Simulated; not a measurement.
Sn_P in zinc-blende BP: one set of geometries, relaxed with PBE, evaluated (PAW, plane waves to 420 eV, 500 eV under r2SCAN) with PBE, r2SCAN.

Set-up: 64-site cell; 2×2×2 shifted k-points; start: the P site; charged states image-corrected; no band-filling correction, though the neutral state's hole is spread over many atoms, so the level's height above the VBM hangs on cell size and k-mesh; no spin–orbit coupling; energies good to tenths of an eV.

```tsv
quantity	PBE	r2SCAN
host gap (eV)	1.25	1.42
ε(0/−1) above the VBM (eV)	0.19	0.19
neutral formation energy against black phosphorus, beta tin (eV)	3.90	3.90
largest moment on one atom at charge 0 (μB)	0.07	0.08
```

PBE narrows the gap by 0.17 eV against r2SCAN, the highest level run, and leaves the one level at the same height above the valence-band maximum to within 0.01 eV.

The program is an electronic-structure code.
